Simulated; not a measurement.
A geometry from early in the relaxation of Au on the 1x1 (111) surface of fcc Ag, one in a 2x2 cell, started at the site 'bridge Ag-Ag (span 2.9 Å)'.

```
CELL_PARAMETERS angstrom
      5.86677     0.00000     0.00000
     -2.93338     5.08077     0.00000
      0.00000     0.00000    26.50000
ATOMIC_POSITIONS crystal
  Ag 0.16667 0.33333 0.36572
  Ag 0.16667 0.83333 0.36572
  Ag 0.66667 0.33333 0.36572
  Ag 0.66667 0.83333 0.36572
  Ag 0.33333 0.16667 0.45551
  Ag 0.33333 0.66667 0.45551
  Ag 0.83333 0.16667 0.45551
  Ag 0.83333 0.66667 0.45551
  Ag 0.00052 0.00026 0.54430
  Ag 0.99973 0.49986 0.54610
  Ag 0.50001 0.99961 0.54551
  Ag 0.50001 0.50040 0.54551
  Ag 0.16645 0.33735 0.63418
  Ag 0.16645 0.82910 0.63418
  Ag 0.66281 0.33140 0.63597
  Ag 0.67062 0.83531 0.63558
  Au 0.16640 0.08320 0.72044
```

Model: 17-atom slab, 7.1 Å thick at the start under the adsorbate (thin: gaps and levels are the slab's own), 6x6x1 mesh, Fermi-Dirac 0.1 eV, dipole correction, one frame; held to the start's symmetry, so lower structures may exist; no spin, no spin-orbit, no U, no dispersion correction.

**Question.** Which of the free atoms feel forces over three tenths of the largest in PBE, and what are they? Held atoms (counted from 1): 1, 2, 3, 4, 5, 6, 7, 8.

**Answer.** 

| atom | Fx (eV/Å) | Fy | Fz |
|---|---|---|---|
| Au17 | 0.00 | 0.00 | -0.45 |
| Ag15 | -0.10 | -0.06 | 0.13 |
| Ag16 | 0.10 | 0.05 | 0.11 |
